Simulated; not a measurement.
# AuI (P4₂/ncm, No. 138): lattice parameter a by level of theory

No measured value is used here.

**Question.** Put these levels in order of the lattice parameter a that they give for AuI (P4₂/ncm, No. 138), smallest first: LDA, PBE, r²SCAN-D4.

**Answer.** LDA (4.097 Å), r²SCAN-D4 (4.310 Å), PBE (4.598 Å)

Density-functional levels without +SOC have no spin–orbit coupling. The program's density-functional and Hartree–Fock values are scalar-relativistic unless marked +SOC, with PAW data made under PBE.
